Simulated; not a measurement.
Response to strain in HfC

Base system: HfC in the rock salt structure (space group Fm-3m, No. 225; a = 4.651 Å; relaxed with 0.1 eV smearing). Axes: x, y, z lie along the cube axes.

Strains are applied to the cell and any free atomic positions relax.

Computed with PBE, PAW, 420 eV (no spin-orbit coupling).

Candidates:
(a) uniaxial strain ε_zz = +3.00 %
(b) uniaxial strain ε_zz = −2.50 %
(c) uniaxial strain ε_zz = +1.00 %

Notes on the quantities. energy relative to the base: free energy F.

**Question.** Order them by energy relative to the base, highest first.

**Answer.** (a) uniaxial strain ε_zz = +3.00 % (+16 meV/atom), (b) uniaxial strain ε_zz = −2.50 % (+13 meV/atom), (c) uniaxial strain ε_zz = +1.00 % (+1.9 meV/atom)

Whether these cells are dynamically stable was not tested. The final runs are not spin-polarised.
